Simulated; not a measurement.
Unnamed-code run on Ba4As2O (I4mm, 7 atoms in the cell): self-consistent single point.

Method: PBEsol, default PAW files made with PBE (plane waves; the unnamed code).

The change in words: lattice scaled by 0.98; basis.ecutrho_ratio: default → 3. Reference geometry:
```yaml
crystal:
  lattice:
    - [-2.59327, 2.59327, 8.67609]
    - [2.59327, -2.59327, 8.67609]
    - [2.59327, 2.59327, -8.67609]
  atoms:
    - { symbol: Ba, position: [0.67827, 0.67827, 0.00000] }
    - { symbol: Ba, position: [0.32461, 0.32461, 0.00000] }
    - { symbol: Ba, position: [0.50000, 0.00000, 0.50000] }
    - { symbol: Ba, position: [0.00000, 0.50000, 0.50000] }
    - { symbol: As, position: [0.86438, 0.86438, 0.00000] }
    - { symbol: As, position: [0.13562, 0.13562, 0.00000] }
    - { symbol: O, position: [0.50000, 0.50000, 0.00000] }
```

Reference input (self-consistent single point, DFT, PBEsol, plane waves, default PAW files made with PBE): basis.ecutwfc = 420 eV; kpoints.mp_grid.grid = 3 3 3; hamiltonian.xc = pbesol; hamiltonian.pseudopotentials = {kind: paw} (the program's default PAW files); scf.occupations.method = fixed. This run's input differs from it in these lines:

Unnamed-code input:
```diff
@@ -2,5 +2,5 @@
   lattice:
-    - [-2.593267, 2.593267, 8.676093]
-    - [2.593267, -2.593267, 8.676093]
-    - [2.593267, 2.593267, -8.676093]
+    - [-2.541402, 2.541402, 8.502571]
+    - [2.541402, -2.541402, 8.502571]
+    - [2.541402, 2.541402, -8.502571]
   atoms:
@@ -15,2 +15,3 @@
   ecutwfc: 420.0
+  ecutrho_ratio: 3
 kpoints:
```

Log, with long lists cut:

```
SCF iter   1: F=—  HF=-33645.602061 eV  |F-HF|=—  |Δ(HF+E_count)|=         —  Δρ=5.73e-3  dr2=7.43e-2  ethr=1.77e-3  ⟨swp⟩=5.3  Hψ=1120  notcnv=0  defer=30
all-band conjugate gradients solve this SCF's bands
preconditioner: auto → Resta (q_TF=auto, 2.286 Å⁻¹)
SCF iter   2: F=—  HF=-33645.589738 eV  |F-HF|=—  |Δ(HF+E_count)|=   1.23e-2  Δρ=2.98e-3  dr2=1.50e-2  ethr=9.77e-5  ⟨swp⟩=2.7  Hψ=488  notcnv=0  defer=35
   [... lines left out ...]
SCF iter   4: F=—  HF=-33645.587139 eV  |F-HF|=—  |Δ(HF+E_count)|=   2.04e-4  Δρ=1.91e-4  dr2=8.95e-5  ethr=1.51e-6  ⟨swp⟩=2.2  Hψ=425  notcnv=0  defer=36
SCF iter   5: F=—  HF=-33645.587125 eV  |F-HF|=—  |Δ(HF+E_count)|=   1.44e-5  Δρ=3.96e-5  dr2=4.31e-6  ethr=1.18e-7  ⟨swp⟩=3.3  Hψ=523  notcnv=0  defer=26
SCF iter   6: F=—  HF=-33645.587128 eV  |F-HF|=—  |Δ(HF+E_count)|=   2.43e-6  Δρ=1.26e-5  dr2=8.20e-7  ethr=5.66e-9  ⟨swp⟩=2.0  Hψ=495  notcnv=0  defer=26
SCF iter   7: F=-33645.587127 eV  HF=-33645.587127 eV  |F-HF|=3.80e-8  |Δ(HF+E_count)|=   1.16e-7  Δρ=5.15e-6  dr2=6.84e-8  ethr=1.32e-10  ⟨swp⟩=16.3  Hψ=2086  notcnv=0
SCF 1 converged in 7 iterations: F = -33645.587127 eV  dr2 = 6.84e-8
Free energy (F): -33645.587127 eV
Internal energy: -33645.587127 eV  (E = F + TS)
E sigma→0 (E₀):  -33645.587127 eV
Fermi energy:    8.418558 eV
--- Forces (eV/Å), atoms counted from 1 ---
  atom   1  Ba    -0.00000000     0.00000000    -0.22220021
  atom   2  Ba    -0.00000000     0.00000000     0.03070732
  atom   3  Ba     0.00000000    -0.00000000     0.06801806
  atom   4  Ba    -0.00000000     0.00000000     0.06801806
  atom   5  As    -0.00000000    -0.00000000     0.07345798
  atom   6  As     0.00000000    -0.00000000     0.03920765
  atom   7  O      0.00000000    -0.00000000    -0.05720875
--- Stress (GPa, compression-positive) ---
        0.511580       0.000000      -0.000000
        0.000000       0.511580      -0.000000
       -0.000000      -0.000000       0.627869
  P = ⅓ Tr σ = 0.5503 GPa (5.503 kbar)
  The stress holds the Pulay correction, which leaves out the density cutoff's part. Without it, at fixed plane waves, as pw.x and ABINIT print it …
settings of this run that can trade accuracy for cost: basis.ecutrho_ratio < 4. Do not mix this run's numbers with those of runs without the same settings …
```

The run converged in 7 iterations. Against the reference run the free energy drops by 9.0 meV/atom, the pressure goes from -1.89 to 0.55 GPa, the largest force goes from 0.180 to 0.222 eV/Å and the gap on the mesh goes from 0.727 to 0.630 eV. The full log also holds: “WARN basis.ecutrho_ratio = 3 (ecutrho = 1260 eV) is below the records' recommended cutoff”.

The starting cell comes from a database of computed structures (which also holds hypothetical and non-ambient phases and stackings), without a prior relaxation at this level. Its lattice was rescaled by up to half a per cent. One atom was moved a little off its site on purpose. For this run, on top of that: lattice scaled by 0.98. The unnamed code's pressure includes its estimate of the finite-basis (Pulay) stress. The density cutoff lies below the one recommended for these files.
